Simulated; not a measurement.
# A computed series for P: response to strain

The reference is P (space group Cmce, No. 64; a = 3.3510 Å, b = 9.8876 Å, c = 3.8192 Å; layered, stacked along the Cartesian y axis; relaxed with 0.1 eV smearing). This is black phosphorus as this level relaxes it: metallic and far denser than the real crystal, which is a semiconductor with a much longer c axis. The responses below belong to this compressed, metallic state. Axes: x, y, z lie along a, b, c of the conventional cell.

Strains are applied to the cell and any free atomic positions relax; under biaxial strain the out-of-plane vector relaxes too.

The values are results of PBEsol-D3(BJ), PAW, 420 eV (no spin-orbit coupling), earlier PAW set, not measurements.

Notes on the quantities. pressure: mean of the normal stresses, compression positive; energy relative to the base: free energy F.

```tsv
change	pressure	volume per atom	energy relative to the base	largest internal atomic displacement
base	0.0 GPa	15.82 Å³	0 meV/atom	–
biaxial strain +2.19 %, plane normal [001], relaxed out of plane	-2.0 GPa	16.23 Å³	–	–
isotropic strain −3.81 %	7.5 GPa	14.08 Å³	+38 meV/atom	0.067 Å
uniaxial strain ε_yy = −1.34 %	0.7 GPa	15.61 Å³	…	0.011 Å
tensor shear ε_yz = +1.96 %	0.1 GPa	15.81 Å³	+1.6 meV/atom	0.039 Å
tensor shear ε_xy = +3.14 %	-0.1 GPa	15.80 Å³	…	0.079 Å
```

Problem. Some entries are withheld; estimate them.

Solution. 
- uniaxial strain ε_yy = −1.34 %, energy relative to the base: +1.0 meV/atom
- tensor shear ε_xy = +3.14 %, energy relative to the base: +3.5 meV/atom

Whether these cells are dynamically stable was not tested.
